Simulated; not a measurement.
A user runs the unnamed code on CrPbO₃ (R3c, 10 atoms in the cell) and asks whether the run is sound. The aim is a self-consistent single point with DFT, LDA (PW92), plane waves, default PAW files made with PBE.

Cell that was meant: a = 5.7523 Å, b = 5.7523 Å, c = 5.7523 Å, α = 56.71°, β = 56.71°, γ = 56.71°.

Part of the input:

Unnamed-code input:
```yaml
    - { symbol: O, position: [0.246430, 0.862630, 0.640930] }
    - { symbol: O, position: [0.640930, 0.246430, 0.862630] }
basis:
  ecutwfc: 65.0
kpoints:
  mp_grid: { grid: [5, 5, 5] }
hamiltonian:
[...]
magnetization:
  spin_polarized: true
scf:
  occupations: { method: gaussian, width: 0.2 }
output:
  forces: true
  eigenvalues: true
```

The program printed (abridged):

```
   [... lines left out ...]
PAW frozen core: O, regenerated for the run's functional, and the local potential with it
Initial density: superposition of atomic densities (chi_scale 0.1, normalization cell, long waves kept (reshape's long-wave potential 0.01 eV rms))
Starting moments: Σ|m| = 6 μB on 2 of 10 sites
Initial wavefunctions: pseudopotential atomic-orbital guess
Eigensolver: davidson
Functional: x = slater, c = lda
SCF iter   1: F=—  HF=-32025.235352 eV  |F-HF|=—  |Δ(HF+E_count)|=         —  Δρ=6.57e-1 (↑6.57e-1 ↓5.41e-1)  dr2=1.33e3  dr2_m=1.19e1  M=0.424 μB ∫|m|=0.457 μB  β_m=0.30  ethr=3.10e-3  ⟨swp⟩=1.0  Hψ=5628  notcnv=0
Mixer restart at iter 1: flushing history
all-band conjugate gradients solve this SCF's bands
preconditioner: auto → Kerker (q_TF=auto, 2.595 Å⁻¹)
   [... lines left out ...]
SCF iter  12: F=—  HF=-31109.030994 eV  |F-HF|=—  |Δ(HF+E_count)|=   4.55e-8  Δρ=1.62e-6 (↑1.62e-6 ↓1.53e-6)  dr2=2.74e-8  dr2_m=7.43e-12  M=-0.000 μB ∫|m|=0.000 μB  β_m=1.00  ethr=9.41e-10  ⟨swp⟩=2.3  Hψ=3384  notcnv=0  defer=160
SCF iter  13: F=-31109.030994 eV  HF=-31109.030994 eV  |F-HF|=3.36e-9  |Δ(HF+E_count)|=   6.12e-9  Δρ=6.22e-7 (↑6.06e-7 ↓6.22e-7)  dr2=3.98e-9  dr2_m=1.63e-13  M=-0.000 μB ∫|m|=0.000 μB  ethr=2.98e-11  ⟨swp⟩=10.6  Hψ=8940  notcnv=0
SCF 1 converged in 13 iterations: F = -31109.030994 eV  dr2 = 3.98e-9
WARN: the starting moments were not kept: the SCF closed with an absolute magnetisation of 7.7e-7 μB, where they sum to 6 μB in size (2 sites) …
   [... lines left out ...]
Absolute magnetization: 0.0000 μB (∫|ρ↑−ρ↓|, with the PAW one-centre terms)
Free energy (F): -31109.030994 eV
Fermi energy:    19.794637 eV
   [... lines left out ...]
  atom  10  O      2.32737254     3.23468345    -3.05310489
--- Stress (GPa, compression-positive) ---
     -258.786833       0.000000       0.000000
       -0.000000    -258.786833      -0.000000
        0.000000      -0.000000    -265.263465
  P = ⅓ Tr σ = -260.9457 GPa (-2609.457 kbar)
  The stress holds the Pulay correction. Without it, at fixed plane waves, as pw.x and ABINIT print it: P = -2537.6505 GPa
```

Q: Can these results be used? Check the input.

A: The run is not sound. The fault is the plane-wave cutoff: `ecutwfc: 65.0` without a unit is read as 65 eV, far too low for these potentials (30.9 Ry is about 420 eV). The error of an incomplete plane-wave basis or grid does not cancel at such settings. To fix it, restore the cutoff that the potentials need and check convergence. The run converged in 13 iterations without an error; against the sound input the free energy rises by 207 eV/atom, the pressure goes from -10.29 to -260.9 GPa, the largest force goes from 1.776 to 15.97 eV/Å and the size of the net moment goes from 0.45 to 0.00 μB/atom. At a fixed set of plane waves, without the program's Pulay estimate, the pressure is -2537.65 GPa against -11.11 GPa.

An input that runs soundly differs in these lines (not the only fix; some lines may just follow from the change or write a value another way):
```diff
-  ecutwfc: 65.0
+  ecutwfc: 30.9 Ry
-  occupations: { method: gaussian, width: 0.2 }
+  occupations: { method: gaussian, width: 0.0147 Ry }
```

With that input, the run converged in 13 iterations: free energy E − TS (on the zero of these files) -33180.0352 eV; Fermi level (on the code's own zero) 10.79 eV; pressure -10.29 GPa; largest force (vector length) 1.776 eV/Å; size of the cell's spin moment 4.53 μB (DFT, LDA (PW92), plane waves, default PAW files made with PBE).

On the sound input: the starting cell was generated: these elements placed on a structure prototype, without a prior relaxation; it need not be a known phase or ordering of this composition. The magnetic order is the one reached from the typed start; others were not searched systematically. With a pressure of about -10 GPa the cell is away from its equilibrium volume at this level. Forces in this geometry exceed 1 eV/Å. The unnamed code's pressure includes its estimate of the finite-basis (Pulay) stress. Without the estimate this run gives -11.11 GPa.
